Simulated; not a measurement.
Troubleshooting the program: a failed run on HfRh3 (Pm-3m, 4 atoms in the cell). The aim is a self-consistent single point with DFT, PBEsol, plane waves, default PAW files made with PBE.

Cell that was meant: a = 3.9110 Å, b = 3.9110 Å, c = 3.9110 Å, α = 90.00°, β = 90.00°, γ = 90.00°.

Part of the input:

Input:
```yaml
    kind: paw
scf:
  occupations:
    method: fixed
output:
  forces: true
  eigenvalues: true
```

Output (repeated stretches shortened):

```
Error: inconsistent input (scf.occupations.method, magnetization): a σ = 0 step fill (method: fixed, or a smearing width below the step floor) cannot realise an odd electron count (77) without a locked total moment — the per-k integer fill puts the same N_el/2 bands in each spin channel; set magnetization.spin_polarized: true with magnetization.spin_locking.lock_magnetization: hard and an odd magnetization.initial_magnetization (the unpaired electron then fills one channel), or use a smearing method with a finite width, such as fermi_dirac
```

**Question.** From the messages shown, name the fault and mend the input.

**Answer.** The fault is an odd electron count with paired, fixed occupations; here the program stops on it instead of giving results. To fix it, use a smearing, which suits a metal like this one. Two spin channels get past the message only with the total moment locked to an odd value. The program stopped before any SCF iteration.

The sound input it was made from differs as follows (other fixes are possible):
```diff
-    method: fixed
+    method: cold
+    width: 0.1 eV
```

With that input, the run converged in 8 iterations: free energy E − TS (on the zero of these files) -34617.1804 eV; Fermi level (on the code's own zero) 22.34 eV; pressure -2.97 GPa (DFT, PBEsol, plane waves, default PAW files made with PBE).

On the sound input: the starting cell comes from a database of published, mostly measured structures (it also holds non-ambient and calculated ones), without a prior relaxation at this level. Spin polarisation is off. The program's pressure includes its estimate of the finite-basis (Pulay) stress.
